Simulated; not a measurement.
```xyz
12
Lattice="3.7406 0.0000 0.0000 -1.8703 3.2395 0.0000 0.0000 0.0000 36.6502" Properties=species:S:1:pos:R:3 pbc="T T T"
Na     0.0000     0.0000     0.0000
Na     0.0000     2.1596     3.0542
Na     0.0000     4.3193     6.1084
Na     0.0000     0.0000     9.1625
Na     0.0000     2.1596    12.2167
Na     0.0000     4.3193    15.2709
Na     0.0000     0.0000    18.3251
Na     0.0000     4.3193    21.3793
Na     0.0000     2.1596    24.4335
Na     0.0000     0.0000    27.4876
Na     0.0000     4.3193    30.5418
Na     0.0000     2.1596    33.5960
```

All values below come from PBE (plane waves to 420 eV, PAW). Spin–orbit coupling is left out. Its k-point mesh 27×27×4, Fermi–Dirac width 0.1 eV.

Problem. This stack holds a planar fault. Which, and at what energy?

Solution. 2 × twin boundary in 3C of Na (in a parent form that need not be the stable one), layers hccccchccccc; about 0 mJ/m² each.
